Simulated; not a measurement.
A periodic cell of Sc (hcp) whose third vector is tilted, so that it holds one planar fault; atoms relaxed along the normal.

```
Sc
1.0
    5.74676     0.00000     0.00000
    0.00000     5.18603     0.00000
    0.00000     4.60980    16.58948
Sc
20
Direct
  0.00000   0.15854   0.94665
  0.33333   0.65854   0.94665
  0.50000   0.95257   0.05335
  0.83333   0.45257   0.05335
  0.00000   0.86699   0.14963
  0.33333   0.36699   0.14963
  0.50000   0.77772   0.25007
  0.83333   0.27772   0.25007
  0.00000   0.68875   0.35016
  0.33333   0.18875   0.35016
  0.50000   0.60006   0.44993
  0.83333   0.10006   0.44993
  0.00000   0.51105   0.55007
  0.33333   0.01105   0.55007
  0.50000   0.42237   0.64984
  0.83333   0.92237   0.64984
  0.00000   0.33339   0.74993
  0.33333   0.83339   0.74993
  0.50000   0.24412   0.85037
  0.83333   0.74412   0.85037
```

k-points: Γ-centred 7×8×3 mesh; occupations: Fermi-Dirac, 0.10 eV; spin polarisation not allowed. Scalar-relativistic, no spin-orbit coupling.

By how much is the crystal slipped, and what fault energy does PBE give against the unslipped cell?

On the prismatic {11-20} plane the upper crystal moved by 16/18 of <0001>, a shift of (0.00, 4.61) Å; the fault energy is 259 mJ/m² at the held height of the stack.
